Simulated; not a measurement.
ZnS (model structure, within 0.1 Å of Fm-3m, No. 225, 8 atoms in the cell), treated with LDA (PAW).

Run with plane-wave cutoff 520 eV, 6×16×14 k mesh (along the axes of the cell as run), Fermi–Dirac smearing 0.05 eV, scalar-relativistic PAW data made under PBE.

Cell (relaxed at this level):

Space group Fm-3m (No. 225); a = 4.9663 Å, b = 4.9663 Å, c = 4.9663 Å, α = 90.00°, β = 90.00°, γ = 90.00°

```tsv
atom	site	symmetry	x	y	z
Zn	4a	m-3m	0.0000	0.0000	0.0000
S	4b	m-3m	0.5000	0.5000	0.5000
```

Task: Estimate the bulk modulus B0 that the calculation returns.

Result: 
- bulk modulus B0 = 108 GPa

The run finds no gap.

Note: the bulk modulus is −V dP/dV from two relaxed cells at ±2 % in volume.

The computed numbers hold no vibrational or temperature effects.

It cost roughly 24 core-minutes of CPU time.

A model structure was made by putting elements into a prototype or built by hand; it is no filed structure, need not be a known phase, and can be a saddle point held by its symmetry.
